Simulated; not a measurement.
```xyz
2
Lattice="0.0000 2.5408 2.5154 2.5408 0.0000 2.5154 2.5408 2.5408 0.0000" Properties=species:S:1:pos:R:3 pbc="T T T"
Be     0.0000     0.0000     0.0000
Se     1.2704     1.2704     1.2577
```

No spin polarisation.

Calculations: LDA (PAW; 420 eV plane waves; without spin-orbit coupling). Γ-centred 11×11×11 mesh, Fermi–Dirac width 0.05 eV.

Q: What is the computed gap character?

A: Indirect, Γ → M.

Q: What is the computed electron mass?

A: 0.82 mₑ along k, 0.26 mₑ across (at M).

Q: What is the computed band gap?

A: 2.29 eV.

The cells carry an imposed strain or load. Effective masses come from finite differences of ±0.01 Å⁻¹. Along k means along the line from Γ to the band edge. No phonon test of stability was made. The cell was made from BeSe in the zinc blende structure (space group F-43m, No. 216) by this change: uniaxial strain ε_zz = −1.00 %.
